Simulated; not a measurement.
Bader charge (e) of the atoms of the slab's upper half, from the top down, for a constructed model of the (110) surface of bcc Mo, a cell of two sites (a+b, b-a) layer of S, one a cell, on the site that continues the host's stacking (bottom of the slab: a bare face, its two planes held).

Method: PBE (plane waves to 420 eV, PAW).

Set-up: 13 atoms, 13.4 Å thick at the start with caps and adatoms (thin: gaps and levels are the slab's own); mesh 12x9x1; 0.1 eV smearing; dipole correction on; 4 atoms held, the rest relaxed; symmetry of the start imposed; no spin, no spin-orbit, no U. It is one candidate, not shown to be the stable structure of the face.

Question: The atoms and their depths (Å) are S13 0.00, Mo12 1.66, Mo11 1.77, Mo10 3.87, Mo9 4.00, Mo7 6.15, Mo8 6.20. Give the Bader charge (e) of each.

Answer: S13 -0.73, Mo12 0.27, Mo11 0.38, Mo10 0.08, Mo9 -0.01, Mo7 0.01, Mo8 0.01.
